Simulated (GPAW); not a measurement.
# Short convergence ladders for a (001) slab of LiCl (cut from a parent of space group no. 225; 4 atoms in the cell)

```yaml
crystal:
  lattice:
    - [3.64543, 0.00000, 0.00000]
    - [-3.64543, 3.64543, 0.00000]
    - [0.00000, 0.00000, 16.57769]
  atoms:
    - { symbol: Cl, position: [0.00000, 0.50000, 0.57775] }
    - { symbol: Cl, position: [0.00000, 0.00000, 0.42225] }
    - { symbol: Li, position: [0.00000, 0.00000, 0.57775] }
    - { symbol: Li, position: [0.00000, 0.50000, 0.42225] }
```

Base method: PBEsol, GPAW PAW datasets PBEsol (made by gpaw-setup) (plane waves; GPAW).

Base settings: mode = pw; ecut = 550 eV; xc = PBEsol; kpts = 4 4 1; mesh shift (steps) = 0 0 0; occupations.name = fermi-dirac; occupations.width = 0.05 eV; nbands = -8; convergence.density = 1e-05 e/electron; convergence.energy = 1e-05 eV/electron.

The count of work is k-points × plane waves × bands × iterations; it is no time. 

**The vacuum**

In this ladder: nbands = -4; convergence.bands = -2.

The mesh stays at the base's, so the ladder's end is converged at best in this setting alone.

Only quantities that move along the ladder and can be compared are tabulated.

| vacuum between outermost atoms (Å) | free energy less the last step's (meV/atom) | largest difference of a force vector from the last step's (eV/Å) | gap on the mesh (eV) | count of work / last |
|---|---|---|---|---|
| 3.0 | -109.96 | 0.342 | 5.603 | 0.26 |
| 4.0 | -26.08 | 0.094 | 5.136 | 0.23 |
| 5.0 | -4.94 | 0.018 | 5.072 | 0.23 |
| 6.0 | -0.82 | 0.003 | 5.095 | 0.31 |
| 7.0 | -0.06 | 0.001 | 5.149 | 0.30 |
| 8.0 | 0.04 | 0.004 | 5.238 | 0.30 |
| 10.0 | 0.03 | 0.001 | 5.366 | 0.36 |
| 12.0 | 0.01 | 0.000 | 5.415 | 0.40 |
| 14.0 | 0.02 | 0.005 | 5.435 | 0.49 |
| 17.0 | 0.01 | 0.002 | 5.443 | 0.64 |
| 20.0 | 0.01 | 0.001 | 5.445 | 0.74 |
| 25.0 | 0.00 | 0.006 | 5.446 | 0.88 |
| 30.0 | 0.00 | 0.000 | 5.446 | 1.0 |

Smallest vacuum between outermost atoms (Å) that holds the free energy within 1 meV/atom of the last step, with all finer ones: 6.0, at 0.31 of the last step's count of work; the step before is off by 4.9 meV/atom.

Smallest vacuum between outermost atoms (Å) that holds the gap on the mesh within 0.02 eV of the last step, with all finer ones: 14.0; the step before is off by 0.031 eV.

Smallest vacuum between outermost atoms (Å) that holds the forces within 0.02 eV/Å of the last step, with all finer ones: 5.0, at 0.23 of the last step's count of work; the step before is off by 0.094 eV/Å.

**The k-point mesh**

The 4 4 1 row is the base run, with nbands = -8 and convergence.bands unset; the other rows have nbands = -4 and convergence.bands = -2. Its count of work is therefore not in line with theirs.

Only quantities that move along the ladder and can be compared are tabulated.

| kpts | free energy less the last step's (meV/atom) | largest difference of a force vector from the last step's (eV/Å) | count of work / last |
|---|---|---|---|
| 3 3 1 | 10.60 | 0.005 | 0.032 |
| 4 4 1 | 1.41 | 0.001 | 0.088 |
| 5 5 1 | 0.21 | 0.002 | 0.059 |
| 6 6 1 | 0.03 | 0.008 | 0.083 |
| 7 7 1 | 0.01 | 0.002 | 0.15 |
| 8 8 1 | 0.00 | 0.004 | 0.12 |
| 9 9 1 | 0.00 | 0.003 | 0.26 |
| 11 11 1 | 0.00 | 0.001 | 0.25 |
| 13 13 1 | 0.00 | 0.003 | 0.35 |
| 15 15 1 | 0.00 | 0.001 | 0.44 |
| 17 17 1 | 0.00 | 0.003 | 0.59 |
| 24 24 1 | 0.00 | 0.000 | 1.0 |

The force differences scatter without a trend along this ladder, as they do in the vacuum ladder from 7.0 Å on: they show noise between runs, not an effect of the setting.

Coarsest kpts that holds the free energy within 5 meV/atom of the last step, with all finer ones: 4 4 1, at 0.088 of the last step's count of work; the step before is off by 11 meV/atom.

**The plane-wave cutoff**

The 550 eV row is the base run, whose nbands and convergence.bands differ from the other rows'. Its count of work is therefore not in line with theirs.

The mesh stays at the base's, so the ladder's end is converged at best in this setting alone.

Only quantities that move along the ladder and can be compared are tabulated.

```csv
ecut,free energy less the last step's (meV/atom),count of work / last
275 eV,21.50,0.15
330 eV,22.12,0.23
385 eV,19.48,0.28
470 eV,10.81,0.28
550 eV,5.29,0.76
660 eV,2.20,0.47
825 eV,0.94,0.70
1100 eV,0.00,1.0
```

State of the free energy at the end of the ladder: still drifting one way, by 2.2 meV/atom over the last two steps, so the last step is no safe reference.

Two neighbours can agree and both be off: 275 eV and 330 eV differ by 0.62 meV/atom in the free energy, yet lie about 22 meV/atom from the last step.

On the base run: the starting cell has typed, rounded lattice constants, without a prior relaxation at this level. The slab is cut from that crystal, and its faces are unrelaxed. Its lattice was rescaled by up to half a per cent. Spin polarisation is off, which suits closed-shell LiCl.
